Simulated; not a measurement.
Subject: the energy of one form of Al over another. The value is E(A) − E(B), in meV per atom.

A: Al (diamond, Fd-3m), 2 atoms in the cell; this is a structure built by hand that this text hasn't matched to a measured one, k-point mesh 18×18×18 on the run's own vectors.
```xyz
2
Lattice="0.0000 3.0238 3.0238 3.0238 0.0000 3.0238 3.0238 3.0238 0.0000" Properties=species:S:1:pos:R:3 pbc="T T T"
Al     1.5119     1.5119     1.5119
Al     0.0000     0.0000     0.0000
```

B: Al (fcc, Fm-3m), 1 atom in the cell, k-point mesh 26×26×26 on the run's own vectors.
```yaml
crystal:
  lattice:
    - [0.00000, 2.02080, 2.02080]
    - [2.02080, 0.00000, 2.02080]
    - [2.02080, 2.02080, 0.00000]
  atoms:
    - { symbol: Al, position: [0.00000, 0.00000, 0.00000] }
```

Computed with an electronic-structure code (plane waves, PAW), the program's default PAW set, cutoff 420 eV. The structures are at rest with PBE. Neutral cells; Fermi-Dirac smearing of at most 0.10 eV in the solids, energies taken to zero width. A dispersion term (D3(BJ), or D4 for r2SCAN) was computed beside these levels and is taken off wherever the name lacks it. No zero-point or thermal terms. No phonons were computed, so the higher form may be unstable once its symmetry is let go.

Question: Predict the value from PBE.

Answer: 749 meV/atom for A less B, so Al (fcc, Fm-3m) (B) lies lower.

The program is a first-principles code.
